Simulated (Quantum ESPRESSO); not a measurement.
**How far to go with the SCF threshold: Sc (P-3m1, 2 atoms in the cell)**

```xyz
2
Lattice="1.6600 -2.8751 0.0000 1.6600 2.8751 0.0000 0.0000 0.0000 5.2858" Properties=species:S:1:pos:R:3 pbc="T T T"
Sc     1.6600     0.9584     1.3715
Sc     1.6600    -0.9584     3.9644
```

Level of theory: PBE, GBRV 1.5 ultrasoft (PBE) pseudopotentials (plane waves; Quantum ESPRESSO 7.5).

Base settings: ecutwfc = 50 Ry; ecutrho = 400 Ry; occupations = smearing; smearing = fermi-dirac; degauss = 0.0073499 Ry; potentials = {Sc: sc_pbe_v1.uspp.F.UPF}; K_POINTS = automatic 5 5 3 0 0 0; conv_thr = 1e-10 Ry; mixing_beta = 0.7.

The mesh stays at the base's, so the ladder's end is converged at best in this setting alone.

Only quantities that move along the ladder and can be compared are tabulated.

The count of work is k-points × plane waves × bands × iterations; it is no time. 

The starting cell has typed, rounded lattice constants, without a prior relaxation at this level. Its lattice was rescaled by up to half a per cent. One atom was moved a little off its site on purpose. Without a gap this mesh is coarse (it stands for a supercell whose shortest vector is 16 Å).

Steps (conv_thr): 0.0073 Ry; 0.00073 Ry; 7.3e-05 Ry; 7.3e-06 Ry; 7.3e-07 Ry; 7.3e-08 Ry; 7.3e-09 Ry; 7.3e-10 Ry; 1e-10 Ry; 7.3e-12 Ry; 7.3e-14 Ry.

Q: What is the coarsest conv_thr that holds the forces within 0.02 eV/Å of the last step, with all finer ones?

A: 7.3e-06 Ry; the step before is off by 0.031 eV/Å.

Q: What is the coarsest conv_thr that holds the free energy within 5 meV/atom of the last step, with all finer ones?

A: 0.00073 Ry, at 0.27 of the last step's count of work; the step before is off by 8.1 meV/atom.

| conv_thr | free energy less the last step's (meV/atom) | largest difference of a force vector from the last step's (eV/Å) | count of work / last |
|---|---|---|---|
| 0.0073 Ry | 8.07 | 1.553 | 0.20 |
| 0.00073 Ry | 0.30 | 0.290 | 0.27 |
| 7.3e-05 Ry | 0.09 | 0.031 | 0.33 |
| 7.3e-06 Ry | 0.00 | 0.013 | 0.47 |
| 7.3e-07 Ry | 0.00 | 0.013 | 0.47 |
| 7.3e-08 Ry | 0.00 | 0.000 | 0.67 |
| 7.3e-09 Ry | 0.00 | 0.001 | 0.73 |
| 7.3e-10 Ry | 0.00 | 0.000 | 0.87 |
| 1e-10 Ry | 0.00 | 0.000 | 0.87 |
| 7.3e-12 Ry | 0.00 | 0.000 | 0.87 |
| 7.3e-14 Ry | 0.00 | 0.000 | 1.0 |
